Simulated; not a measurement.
The reference is TaS2 in the CdI2 type structure (space group P-3m1, No. 164; a = 3.2747 Å, c = 5.5877 Å; layered, stacked along the Cartesian z axis).

Structures relaxed with Kohn–Sham DFT with the PBEsol-D3(BJ) functional, run with PAW and 420 eV plane waves, no spin-orbit coupling.

Base:

Simulated powder pattern, Cu Kα, λ = 1.54184 Å (kinematic, ideal powder, no thermal factors, no anomalous dispersion; the 8 strongest lines at most, above 2 %, up to 2θ = 90°):

```
2θ (°)  I/Imax (%)    hkl
------  ----------  -----
15.86           85  (001)
31.55           39  (100)
35.50          100  (011)
45.58           59  (102)
56.18           21  (110)
58.76           19  (111)
59.36           18  (103)
68.24           15  (201)
```

Modification: Se replaces 62.5 % of the S, ordered in a cell of 12 atoms (starting symmetry P3m1) and fully relaxed.

Starting cell:

```yaml
crystal:
  lattice:
    - [-1.68200, -2.91331, 0.00000]
    - [-1.68200, 2.91331, 0.00000]
    - [0.00000, 0.00000, -22.96054]
  atoms:
    - { symbol: Ta, position: [0.00000, 0.00000, 0.00000] }
    - { symbol: Ta, position: [0.00000, 0.00000, 0.75000] }
    - { symbol: Ta, position: [0.00000, 0.00000, 0.50000] }
    - { symbol: Ta, position: [0.00000, 0.00000, 0.25000] }
    - { symbol: S, position: [0.66667, 0.33333, 0.93064] }
    - { symbol: Se, position: [0.66667, 0.33333, 0.68064] }
    - { symbol: Se, position: [0.66667, 0.33333, 0.43064] }
    - { symbol: Se, position: [0.66667, 0.33333, 0.18064] }
    - { symbol: Se, position: [0.33333, 0.66667, 0.81936] }
    - { symbol: S, position: [0.33333, 0.66667, 0.56936] }
    - { symbol: S, position: [0.33333, 0.66667, 0.31936] }
    - { symbol: Se, position: [0.33333, 0.66667, 0.06936] }
```

Problem. Predict the new powder pattern.

Solution. 
Simulated powder pattern, Cu Kα, λ = 1.54184 Å (kinematic, ideal powder, no thermal factors, no anomalous dispersion; the 8 strongest lines at most, above 2 %, up to 2θ = 90°):

| 2θ (°) | I/Imax (%) | hkl |
|---|---|---|
| 15.23 | 59 | (004) |
| 30.92 | 20 | (100) |
| 34.64 | 100 | (014) |
| 44.17 | 61 | (108) |
| 55.00 | 26 | (110) |
| 57.20 | 14 | (1 0 12) |
| 66.65 | 15 | (204) |
| 73.09 | 14 | (028) |

The indices refer to each structure's own conventional cell; one index is shown for lines that coincide. The space group is now P3m1 (No. 156).

Each cell is one ordered arrangement of few atoms, which overstates ordering effects compared with a random alloy. Stability against distortions was not tested. The final runs are not spin-polarised. An odd electron count without spin: TaS2.
